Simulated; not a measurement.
```xyz
16
Lattice="4.0519 4.0443 4.0496 4.0628 -4.0454 4.0398 4.0632 -4.0553 -4.0500" Properties=species:S:1:pos:R:3 pbc="T T T"
Pd     6.0965    -6.0875    -0.0046
Au     4.0579    -2.0559    -2.0273
Au     4.0615    -4.0537    -0.0032
Pd     6.1005    -2.0179    -0.0140
Au     6.0732    -4.0752     2.0218
Au     8.1454    -2.0054     1.9910
Pd     2.0254    -2.0220    -0.0064
Au     4.0896    -0.0001     0.0235
Au     4.0287    -2.0291     2.0250
Pd     6.0877     0.0021     2.0123
Au     6.0899    -2.0300     4.0650
Pd    -0.0186    -0.0132    -0.0083
Pd     2.0300     0.0014     2.0220
Pd     4.0511     2.0245     2.0405
Au     4.0564     0.0294     4.0173
Pd     6.0928    -0.0055     6.0821
```

The mixing enthalpy is taken against the end members in the face-centred cubic type, relaxed in the same cell and mesh.

Method: PBE (plane waves to 420 eV, PAW). No spin–orbit coupling. Its k-point mesh 6×6×6, Fermi–Dirac width 0.05 eV.

Question: Give the composition and order of this alloy cell, and its volume, bond lengths and mixing enthalpy.

Answer: A 16-atom cell of (Au,Pd) started in the face-centred cubic structure, site fractions Au 0.500, Pd 0.500, short-range order -0.08 among the nearest mixed sites of the first mixed sublattice (0 is random, a negative value favours unlike neighbours), space group P1 at the end.
volume per atom: 16.60 Å³
Au–Pd bonds (within 1.22 times the sum of covalent radii): 2.858 Å on average, from 2.809 to 2.907 (52)
Pd–Pd bonds (within 1.22 times the sum of covalent radii): 2.854 Å on average, from 2.821 to 2.884 (22)
Au–Au bonds (within 1.22 times the sum of covalent radii): 2.884 Å on average, from 2.844 to 2.929 (22)
mixing enthalpy per site of the mixed sublattice: -74 meV
departure of the mean lattice parameter from Vegard's line: under 0.15 %, inside the noise of the relaxations
